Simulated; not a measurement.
## (ZnSe)9/(ZnTe)1 zinc blende (001) superlattice on ZnTe

A (001) superlattice of 9 double layers of ZnSe and 1 of ZnTe (both in the zinc blende type), in-plane lattice that of ZnTe; the cell holds Zn10Se9Te1.

These are PBE (plane waves to 420 eV, PAW) values and carry that method's errors. Scalar-relativistic, without spin–orbit coupling; with elements this heavy it can move edges by tenths of an eV. Its k-point mesh 6×6×1, Fermi–Dirac width 0.01 eV.

| Item | Value |
|---|---|
| period | 26.47 Å |
| in-plane lattice vector | 4.370 Å |
| PBE gap of the superlattice over the mesh and listed points off it | 0.61 eV |

```
CELL_PARAMETERS angstrom
      4.36992     0.00000     0.00000
      0.00000     4.36992     0.00000
      0.00000     0.00000    26.47033
ATOMIC_POSITIONS crystal
  Zn 0.00000 0.00000 0.00157
  Se 0.50000 0.00000 0.05133
  Zn 0.50000 0.50000 0.10057
  Se 0.00000 0.50000 0.14959
  Zn 0.00000 0.00000 0.19868
  Se 0.50000 0.00000 0.24774
  Zn 0.50000 0.50000 0.29679
  Se 0.00000 0.50000 0.34583
  Zn 0.00000 0.00000 0.39486
  Se 0.50000 0.00000 0.44389
  Zn 0.50000 0.50000 0.49292
  Se 0.00000 0.50000 0.54195
  Zn 0.00000 0.00000 0.59098
  Se 0.50000 0.00000 0.64003
  Zn 0.50000 0.50000 0.68910
  Se 0.00000 0.50000 0.73818
  Zn 0.00000 0.00000 0.78720
  Se 0.50000 0.00000 0.83644
  Zn 0.50000 0.50000 0.88621
  Te 0.00000 0.50000 0.94389
```
